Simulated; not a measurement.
We look at the formation energy of MoS2 (P6₃/mmc) from the elements. Reaction: 2 S (Fddd) + Mo (bcc) → MoS2 (P6₃/mmc). Negative: the products are lower in energy. The value is per atom of the solid.

MoS2 (P6₃/mmc), 6 atoms in the cell; spin state with PBE: run without spin, k-point mesh 12×12×4 on the run's own vectors.
```
CELL_PARAMETERS angstrom
      3.14923     0.00000     0.00000
     -1.57462     2.72731     0.00000
      0.00000     0.00000    12.09092
ATOMIC_POSITIONS crystal
  Mo 0.33333 0.66667 0.25000
  Mo 0.66667 0.33333 0.75000
  S  0.33333 0.66667 0.62050
  S  0.66667 0.33333 0.12050
  S  0.33333 0.66667 0.87950
  S  0.66667 0.33333 0.37950
```

S (Fddd), 32 atoms in the cell, k-point mesh 4×4×4 on the run's own vectors. Conventional cell: a = 10.3249 Å, b = 12.6972 Å, c = 24.3792 Å, α = β = γ = 90.00°.

Mo (bcc, Im-3m), 1 atom in the cell; spin state with PBE: run without spin, k-point mesh 26×26×26 on the run's own vectors. Conventional cell: a = b = c = 3.131 Å, α = β = γ = 90.00°.

All numbers come from an electronic-structure code, plane waves with PAW, its PAW set soft_1, cutoff 500 eV. The structures are at rest with PBE+D3(BJ); other levels are single points on them. Neutral cells; Fermi-Dirac smearing of at most 0.10 eV in the solids, energies taken to zero width. The lattices are those relaxed with PBE+D3(BJ), so at other levels the solids can be strained, which adds to the spread. Larger cells are relaxed from a start prepared with the learned potential CHGNet, on a coarser mesh till forces fall under 0.03 eV/Å, which some starts already meet. A dispersion term (D3(BJ), or D4 for r2SCAN) was computed beside these levels and is taken off wherever the name lacks it. Static lattices, no vibrational contributions. Cells are local rest points, mostly with their start's symmetry. No Hubbard U is applied.

What is the computed value (r2SCAN+D4)?

-0.99 eV/atom, for 2 S (Fddd) + Mo (bcc) → MoS2 (P6₃/mmc).

What do the other levels give, and how wide is the spread?


```
Functional  value (eV/atom)  less r2SCAN+D4
----------  ---------------  --------------
r2SCAN                -0.97            0.02
```

The levels shown span 0.02 eV/atom, from r2SCAN+D4 (-0.99) to r2SCAN (-0.97).
